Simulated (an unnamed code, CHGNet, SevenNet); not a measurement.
# Li2CN2 (I4/mmm, No. 139, 5 atoms in the cell; start mp-9610): properties by level of theory

| level (code) | equilibrium lattice constant a (Å) | lattice parameter c (Å) |
|---|---|---|
| CHGNet 0.3.0 | … | 8.537 |
| CHGNet-r²SCAN | 3.719 | 8.560 |
| SevenNet-0 | 3.714 | 8.761 |
| SevenNet-l3i5 | 3.730 | 8.688 |
| PBEsol (unnamed code) | … | 8.686 |

Question: Complete the blanks.

Answer: 
- CHGNet 0.3.0, equilibrium lattice constant a (Å): 3.771
- PBEsol (unnamed code), equilibrium lattice constant a (Å): 3.661

Caveats: the relaxation could not lower the start's symmetry, so the cell can be a saddle point above a distorted one (CHGNet 0.3.0, CHGNet-r²SCAN, SevenNet-0, SevenNet-l3i5, PBEsol). The unnamed code's density-functional and Hartree–Fock values are scalar-relativistic unless marked +SOC, with PAW data made under PBE.

The computed numbers hold no vibrational or temperature effects.

A start named mp-… is a Materials Project structure, which need not be a measured phase.
